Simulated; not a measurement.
We look at the surface energy of the W(110) slab, the mean of its two faces. Reaction: 5 W (bcc) → cell A.

Cell A: a slab of W (bcc, Im-3m) cut along (110), 5 atoms, rhombic cell of 2.76 Å (7.2 Å²), symmetry Cmmm within 0.02 Å, 8.9 Å thick under 16 Å of vacuum, in-plane vectors held at the crystal's; planes from bottom to top: W × 5; all atoms within 0.5 Å of the crystal's sites, in a cell too small to show a reconstruction; spin state with PBE: run without spin, k-point mesh 18×18×1.
```
CELL_PARAMETERS angstrom
      2.75728     0.00000     0.00000
      0.91909     2.59959     0.00000
      0.00000     0.00000    25.00525
ATOMIC_POSITIONS crystal
  W  0.00000 0.00000 0.32289
  W  0.50000 0.50000 0.40973
  W  0.00000 0.00000 0.50000
  W  0.50000 0.50000 0.59027
  W  0.00000 0.00000 0.67711
```

Reference: W (bcc, Im-3m), 1 atom in the cell, the relaxed perfect crystal repeated, atoms not moved again; spin state with PBE: run without spin, k-point mesh 18×18×20 on the run's own vectors.

Computed with an electronic-structure code (plane waves, PAW), its PAW set soft_1, cutoff 420 eV, 500 eV for r2SCAN. The structures are at rest with PBE, within the held lattices; other levels are single points on them. Neutral cells; Fermi-Dirac smearing of at most 0.10 eV in the solids, energies taken to zero width. The lattices are those relaxed with PBE, so at other levels the solids can be strained, which adds to the spread. A dispersion term (D3(BJ), or D4 for r2SCAN) was computed beside these levels and is taken off wherever the name lacks it. Static lattices, no vibrational contributions. The structures are the rest points that the relaxations reached, not proven lowest. The runs are scalar-relativistic, without spin-orbit coupling. Values are for these cell sizes.

Task: Estimate the value that r2SCAN returns for this input.

Result: 3.56 J/m², for 5 W (bcc) → cell A.

Task: How does the value move with the functional and dispersion term taken together?

Result: 
| Functional | value (J/m²) | less r2SCAN |
|---|---|---|
| PBE+D3(BJ) | 4.14 | 0.58 |
| r2SCAN+D4 | 3.83 | 0.27 |

The levels shown span 0.58 J/m², from r2SCAN (3.56) to PBE+D3(BJ) (4.14). This isn't the functional's own effect: the dispersion terms raise the value, and without them PBE lies below r2SCAN.

The program is a first-principles code.
